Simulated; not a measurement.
Adsorption energy and surface dipole of F on the (100) surface of silicon (p(2x2) alternately buckled dimers; a constructed slab, bottom: monofluoride dimers), one in a cell of 60 Å², started at the site 'top Si #3', worked from the runs' numbers; total energies count from the potentials' own zero.

Method: r2SCAN, at the PBE geometry (plane waves to 500 eV, PAW).

Model: 37-atom slab, 11.1 Å thick at the start with caps and adatoms under the adsorbate (thin: gaps and levels are the slab's own), 3x3x1 mesh, Fermi-Dirac 0.01 eV, dipole correction, single point; on the structure that PBE left under its start's symmetry; spin-polarised, ending with about 1.0 μB a cell; orders that need a larger cell were not tried, no spin-orbit, no U, no dispersion correction. The program's check for a lower electronic state was not made. At the end it is bonded to Si. In PBE it is, or lies within 0.03 eV of, the lowest of the starts that converged; the order may differ at this level.

| quantity | value |
|---|---|
| slab with the adsorbate | -24497.364 eV |
| clean slab, same cell and mesh | -23685.735 eV |
| reference, ½ F2(g) | -806.853 eV |
| area of the cell | 59.84 Å² |
| change of the step from the bottom to the top vacuum level | 0.283 eV |

**Question.** What is the adsorption energy against this reference?

**Answer.** E(slab + adsorbate) − E(slab) − E(reference) = -4.78 eV, so in this state the adsorbate is more stable than in the reference, at a coverage of 1.67 a nm².

**Question.** What dipole does adsorption add to the slab along the outward normal (Helmholtz relation, ε₀ = 0.005526 e/(V·Å))?

**Answer.** p = −ε₀·A·ΔV = -0.094 e·Å = -0.45 D; its negative end points to the vacuum, which raises the vacuum level.
